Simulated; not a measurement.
Start of a relaxation of SnSe2 on ZrSe2 (ZrSe2 octahedral (1T); SnSe2 octahedral (1T); layers strained to one cell):

```yaml
crystal:
  lattice:
    - [3.75505, 0.00000, 0.00000]
    - [-1.87752, 3.25197, 0.00000]
    - [0.00000, 0.00000, 27.44000]
  atoms:
    - { symbol: Se, position: [0.66667, 0.33333, 0.32799] }
    - { symbol: Zr, position: [0.00000, 0.00000, 0.38557] }
    - { symbol: Se, position: [0.33333, 0.66667, 0.44315] }
    - { symbol: Se, position: [0.33333, 0.66667, 0.55612] }
    - { symbol: Sn, position: [0.66667, 0.33333, 0.61407] }
    - { symbol: Se, position: [0.00000, 0.00000, 0.67201] }
```

The numbers are results of PBE+D3(BJ) (plane waves to 420 eV, PAW), not measurements. No spin–orbit coupling. Its k-point mesh 9×9×1, Fermi–Dirac width 0.01 eV. A dipole correction is on.

Held fixed: the whole cell; free forces relaxed under 0.012 eV/Å.

Q: What does it relax into, and how much energy is released?

A: The energy falls by 0.084 eV, and the end has space group P3m1, which the start had and the run cannot lower; the largest move of an atom within the cell is 0.273 Å (Se6).

```yaml
crystal:
  lattice:
    - [3.75505, 0.00000, 0.00000]
    - [-1.87752, 3.25197, 0.00000]
    - [0.00000, 0.00000, 27.44000]
  atoms:
    - { symbol: Se, position: [0.66667, 0.33333, 0.31883] }
    - { symbol: Zr, position: [0.00000, 0.00000, 0.37690] }
    - { symbol: Se, position: [0.33333, 0.66667, 0.43480] }
    - { symbol: Se, position: [0.33333, 0.66667, 0.56360] }
    - { symbol: Sn, position: [0.66667, 0.33333, 0.62280] }
    - { symbol: Se, position: [0.00000, 0.00000, 0.68196] }
```
